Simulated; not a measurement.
Response to strain in WC

The reference is WC (space group P-6m2, No. 187; a = 2.913 Å, c = 2.835 Å; relaxed with 0.1 eV smearing). Axes: x lies along a and z along c of the hexagonal cell.

Strains are applied to the cell and any free atomic positions relax; under biaxial strain the out-of-plane vector relaxes too.

Computed with an electronic-structure code, r2SCAN, PAW, cutoff 500 eV, no spin-orbit coupling.

Candidates:
(a) biaxial strain −1.50 %, plane normal [001], relaxed out of plane
(b) biaxial strain −1.00 %, plane normal [001], relaxed out of plane
(c) biaxial strain −3.00 %, plane normal [001], relaxed out of plane

Order them by out-of-plane strain, highest first.

(c) biaxial strain −3.00 %, plane normal [001], relaxed out of plane (+1.13 %), (a) biaxial strain −1.50 %, plane normal [001], relaxed out of plane (+0.54 %), (b) biaxial strain −1.00 %, plane normal [001], relaxed out of plane (+0.36 %)

Stability against distortions was not tested. The final runs are not spin-polarised.
